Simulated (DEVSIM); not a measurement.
System: Au/Ta2O5/p-Ge capacitor, at 300 K.

```csv
layer (left to right),material,thickness (nm),Na (cm⁻³)
1,Ta2O5,6.60,-
2,Ge,1600,1.3e17
```

Metal gate on the left, work function 5.1 eV. Fixed charge at the semiconductor interface 1.3e12 cm⁻² (in units of +e); no interface traps.

This is a model device: material constants are rounded textbook-type values typed into the input, and sizes, dopings and lifetimes were drawn at random. Values at 300 K.

| parameter | Ta2O5 | Ge |
|---|---|---|
| gap (eV) | 4.4 | 0.664 |
| affinity (eV) | 3.3 | 4 |
| permittivity | 24 | 16 |
| Nc (cm⁻³) | - | 1.04e19 |
| Nv (cm⁻³) | - | 6e18 |

DEVSIM, 1D Poisson equation in equilibrium, Boltzmann statistics, complete ionisation; no quantum confinement or tunnelling. Metal contacts follow the ideal Schottky-Mott rule: no Fermi-level pinning, no interface dipoles.

Task: Tabulate band edges, carrier densities and field at 0.8 V on the gate.

Result: Energies count from the Fermi level of the right contact; mesh points crowd at the junctions.

| x (μm) | Ec (eV) | Ev (eV) | n (cm⁻³) | p (cm⁻³) | field (V/cm) |
|---|---|---|---|---|---|
| 0.000 | 1.000 | -3.400 | < 1e2 | < 1e2 | -39000 |
| 0.001053 | 0.996 | -3.404 | < 1e2 | < 1e2 | -39000 |
| 0.002713 | 0.989 | -3.411 | < 1e2 | < 1e2 | -39000 |
| 0.004724 | 0.982 | -3.418 | < 1e2 | < 1e2 | -39000 |
| 0.006408 | 0.975 | -3.425 | < 1e2 | < 1e2 | -39000 |
| 0.007435 | 0.281 | -0.383 | 1.9e14 | 2.2e12 | 87000 |
| 0.009503 | 0.299 | -0.365 | 9.8e13 | 4.5e12 | 84000 |
| 0.01593 | 0.350 | -0.314 | 1.4e13 | 3.2e13 | 75000 |
| 0.02679 | 0.422 | -0.242 | 8.3e11 | 5.2e14 | 59000 |
| 0.04891 | 0.517 | -0.147 | 2.1e10 | 2.0e16 | 28000 |
| 0.09393 | 0.563 | -0.101 | 3.7e9 | 1.2e17 | 1600 |
| 0.2416 | 0.565 | -0.099 | 3.4e9 | 1.3e17 | ≈ 0 |
| 0.4863 | 0.565 | -0.099 | 3.4e9 | 1.3e17 | ≈ 0 |
| 0.9314 | 0.565 | -0.099 | 3.4e9 | 1.3e17 | ≈ 0 |
| 1.346 | 0.565 | -0.099 | 3.4e9 | 1.3e17 | ≈ 0 |
| 1.479 | 0.565 | -0.099 | 3.4e9 | 1.3e17 | ≈ 0 |
| 1.544 | 0.565 | -0.099 | 3.4e9 | 1.3e17 | ≈ 0 |
| 1.577 | 0.565 | -0.099 | 3.4e9 | 1.3e17 | ≈ 0 |
| 1.596 | 0.565 | -0.099 | 3.4e9 | 1.3e17 | ≈ 0 |
| 1.602 | 0.565 | -0.099 | 3.4e9 | 1.3e17 | ≈ 0 |
| 1.605 | 0.565 | -0.099 | 3.4e9 | 1.3e17 | ≈ 0 |
| 1.607 | 0.565 | -0.099 | 3.4e9 | 1.3e17 | ≈ 0 |
